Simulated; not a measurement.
Unnamed-code run on GeTe (R3m, 2 atoms in the cell): self-consistent single point.

Level of theory: PBE (plane waves, PAW; the unnamed code).

The change in words: lattice scaled by 0.98; kpoints.mp_grid.grid: 7 7 7 → 5 5 5. Reference geometry:
```
GeTe
1.0
    2.10078     1.21288     3.69006
   -2.10078     1.21288     3.69006
    0.00000    -2.42577     3.69006
Ge Te
1 1
Cartesian
  0.00000   0.00000  11.03418
  0.00000   0.00000   5.85366
```

Reference input (self-consistent single point, DFT, PBE, plane waves, default PAW files): basis.ecutwfc = 30.9 Ry; kpoints.mp_grid.grid = 7 7 7; hamiltonian.xc = pbe; hamiltonian.pseudopotentials = {kind: paw} (the program's default PAW files); scf.occupations.method = fixed. This run's input differs from it in these lines:

Unnamed-code input:
```diff
@@ -3,5 +3,5 @@
   lattice:
-    - [2.100778, 1.212885, 3.690064]
-    - [-2.100778, 1.212885, 3.690064]
-    - [0.000000, -2.425771, 3.690064]
+    - [2.058762, 1.188627, 3.616263]
+    - [-2.058762, 1.188627, 3.616263]
+    - [0.000000, -2.377256, 3.616263]
   atoms:
@@ -13,3 +13,3 @@
   mp_grid:
-    grid: [7, 7, 7]
+    grid: [5, 5, 5]
 hamiltonian:
```

Log, with long lists cut:

```
SCF iter   1: F=—  HF=-11275.113644 eV  |F-HF|=—  |Δ(HF+E_count)|=         —  Δρ=1.48e-3  dr2=1.22e-3  ethr=1.77e-3  ⟨swp⟩=4.8  Hψ=1520  notcnv=0  defer=33
all-band conjugate gradients solve this SCF's bands
preconditioner: auto → none
SCF iter   2: F=—  HF=-11275.112594 eV  |F-HF|=—  |Δ(HF+E_count)|=   1.05e-3  Δρ=5.92e-4  dr2=1.13e-4  ethr=4.06e-6  ⟨swp⟩=2.2  Hψ=770  notcnv=0  defer=37
SCF iter   3: F=—  HF=-11275.112698 eV  |F-HF|=—  |Δ(HF+E_count)|=   1.03e-4  Δρ=2.62e-4  dr2=2.02e-5  ethr=3.77e-7  ⟨swp⟩=3.0  Hψ=640  notcnv=0  defer=37
SCF iter   4: F=—  HF=-11275.112724 eV  |F-HF|=—  |Δ(HF+E_count)|=   2.66e-5  Δρ=6.74e-5  dr2=2.55e-6  ethr=6.73e-8  ⟨swp⟩=2.0  Hψ=608  notcnv=0  defer=11
iter 5 did not close the SCF: its close was put off for the readings that it lacked (scf_convergence_deferred on its scf_iter line)
SCF iter   5: F=-11275.112724 eV  HF=-11275.112724 eV  |F-HF|=4.23e-8  |Δ(HF+E_count)|=   2.03e-8  Δρ=1.38e-5  dr2=8.51e-8  ethr=8.49e-9  ⟨swp⟩=2.2  Hψ=615  notcnv=0  defer=15
SCF iter   6: F=-11275.112724 eV  HF=-11275.112724 eV  |F-HF|=1.06e-8  |Δ(HF+E_count)|=   6.38e-8  Δρ=5.48e-6  dr2=1.03e-8  ethr=2.84e-10  ⟨swp⟩=6.1  Hψ=1992  notcnv=0
SCF 1 converged in 6 iterations: F = -11275.112724 eV  dr2 = 1.03e-8
Free energy (F): -11275.112724 eV
Internal energy: -11275.112724 eV  (E = F + TS)
E sigma→0 (E₀):  -11275.112724 eV
Fermi energy:    9.599754 eV
--- Forces (eV/Å), atoms counted from 1 ---
  atom   1  Ge    -0.00000000    -0.00000001     0.07257577
  atom   2  Te     0.00000000     0.00000001    -0.07257273
--- Stress (GPa, compression-positive) ---
        3.678263       0.000000      -0.000000
        0.000000       3.678263       0.000000
       -0.000000       0.000000       2.060972
  P = ⅓ Tr σ = 3.1392 GPa (31.392 kbar)
  The stress holds the Pulay correction. Without it, at fixed plane waves, as pw.x and ABINIT print it: P = 3.1115 GPa
```

The run converged in 6 iterations. Against the reference run the free energy rises by 8.9 meV/atom, the pressure goes from 0.03 to 3.14 GPa, the largest force goes from 0.052 to 0.073 eV/Å and the gap on the mesh goes from 0.721 to 0.681 eV. These differences mix the compression with the coarser k-mesh, so neither the energy rise nor the gap change is the effect of compression alone: the energy rises by clearly less than the pressures imply for this change of volume, a sign that the mesh error is not small beside it. The full log also holds: “iter 5 did not close the SCF: its close was put off for the readings that it lacked (scf_convergence_deferred on its scf_iter line)”.

The starting cell comes from a database of computed structures (which also holds hypothetical and non-ambient phases and stackings), without a prior relaxation at this level. Its lattice was rescaled by up to half a per cent. One atom was moved a little off its site on purpose. For this run, on top of that: lattice scaled by 0.98. Spin-orbit coupling is off. With a pressure of about 3 GPa the cell is away from its equilibrium volume at this level. The unnamed code's pressure includes its estimate of the finite-basis (Pulay) stress. Another mesh or the band path of this cell gives a smaller gap, so this value is not converged in the mesh.
